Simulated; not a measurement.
Results of PBEsol+SOC (PAW) for cubic perovskite SrHfO3 (cubic high-temperature phase).

Settings: plane-wave cutoff 520 eV, 8×8×8 k mesh, Fermi–Dirac smearing 0.01 eV, PAW data made under PBE.

Cell (measured lattice):

Space group Pm-3m (No. 221); a = 4.1138 Å, b = 4.1138 Å, c = 4.1138 Å, α = 90.00°, β = 90.00°, γ = 90.00°

```
atom  site  symmetry       x       y       z
----  ----  --------  ------  ------  ------
O       3d    4/mm.m  0.0000  0.0000  0.5000
Sr      1b      m-3m  0.5000  0.5000  0.5000
Hf      1a      m-3m  0.0000  0.0000  0.0000
```

**Question.** Predict the band gap and smallest direct gap on the k points sampled.

**Answer.** 
band gap: 3.63 eV (indirect)
smallest direct gap on the k points sampled: 3.72 eV

Note: held by symmetry at 0 K, a high-temperature phase can be a saddle point; cell and atoms aren't relaxed at this level (pressure -1.1 GPa).

Static lattice: no zero-point or thermal effects.

The result took around 70 core-seconds (rough).
